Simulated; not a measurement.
Band gap of CaV2O6 (C2/m, No. 12) at several levels of theory

No measured value is used here.

```json
[
 {"level (code)": "LDA", "value (eV)": "2.78", "cell (Å³/atom)": "13.12"},
 {"level (code)": "PBEsol", "value (eV)": "2.84", "cell (Å³/atom)": "14.72"},
 {"level (code)": "r²SCAN", "value (eV)": "3.20", "cell (Å³/atom)": "14.19"},
 {"level (code)": "r²SCAN-D4", "value (eV)": "3.19", "cell (Å³/atom)": "13.73"},
 {"level (code)": "r²SCAN+rVV10", "value (eV)": "[?]", "cell (Å³/atom)": "13.42"}
]
```

### Question
Some entries are withheld; supply them.

### Answer

- r²SCAN+rVV10, value (eV): 3.16

Computed values are for a static lattice. The crystal itself was run without spin with LDA, PBEsol, r²SCAN, r²SCAN-D4, r²SCAN+rVV10. LDA, PBEsol, r²SCAN, r²SCAN-D4, r²SCAN+rVV10: the gap is read on the k mesh or supercell of the run alone and can be too large. LDA, PBEsol, r²SCAN, r²SCAN-D4, r²SCAN+rVV10: the relaxation could not lower the start's symmetry, so the cell can be a saddle point above a distorted one. Each level is taken at its own relaxed cell. With r²SCAN-D4, a distance in the relaxed structure lies near a switch of the dispersion term, which can move the cell. The program's density-functional and Hartree–Fock values are scalar-relativistic unless marked +SOC, with PAW data made under PBE.
